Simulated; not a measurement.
# MoP under a change: x(Zr) = 0.75, 8 atoms, Cmm2

Base system: MoP (space group P-6m2, No. 187; a = 3.2408 Å, c = 3.1954 Å).

The other end (x = 1) is ZrP (space group P-6m2, No. 187; a hypothetical phase, not in the database extracts checked): 18.98 Å³/atom, gap zero; this end may not be an ambient phase.

Perturbation: Zr replaces 75.0 % of the Mo, ordered in a cell of 8 atoms (starting symmetry Cmm2) and fully relaxed.

All numbers come from Kohn–Sham DFT with the PBE functional, run with PAW and 420 eV plane waves, no spin-orbit coupling. Γ-centred 10×10×8 mesh, Fermi–Dirac width 0.05 eV, for the changed cell.

```tsv
quantity	base	changed	shift
volume per atom	14.53 Å³	17.69 Å³	+3.16 Å³
density	7.25 g/cm³	5.79 g/cm³	-1.46 g/cm³
shortest interatomic distance	4.649 bohr	4.758 bohr	+0.108 bohr
band gap	zero	zero	–
mixing energy (to 0.01 eV only: unlike meshes or grids) (against an end that may be hypothetical)	–	+0.01 eV/atom	–
deviation of the volume from the linear (Vegard-type) interpolation	–	-1.0 %	–
mean first-shell distances	–	Mo–P 2.579 Å (end compound 2.460 Å), Zr–P 2.639 Å (end compound 2.682 Å)	–
```

Final structure:

```
CELL_PARAMETERS angstrom
      3.37857    -3.47233     0.00000
      3.37857     3.47233     0.00000
      0.00000     0.00000     6.03140
ATOMIC_POSITIONS crystal
  Zr 0.24541 0.75459 0.99885
  Zr 0.75459 0.24541 0.99885
  Mo 0.00000 0.00000 0.50323
  Zr 0.50000 0.50000 0.50352
  P  0.75975 0.75975 0.82228
  P  0.24025 0.24025 0.82228
  P  0.50000 0.00000 0.34217
  P  0.00000 0.50000 0.34217
```

Cost of the whole job for the changed cell (relaxation, final SCF and bands): very roughly 10 core-minutes.

Each cell is one ordered arrangement of few atoms, which overstates ordering effects compared with a random alloy. Relaxations started from symmetric cells, and stability against distortions was not tested. All final runs are without spin polarisation. An odd electron count without spin: MoP and ZrP.
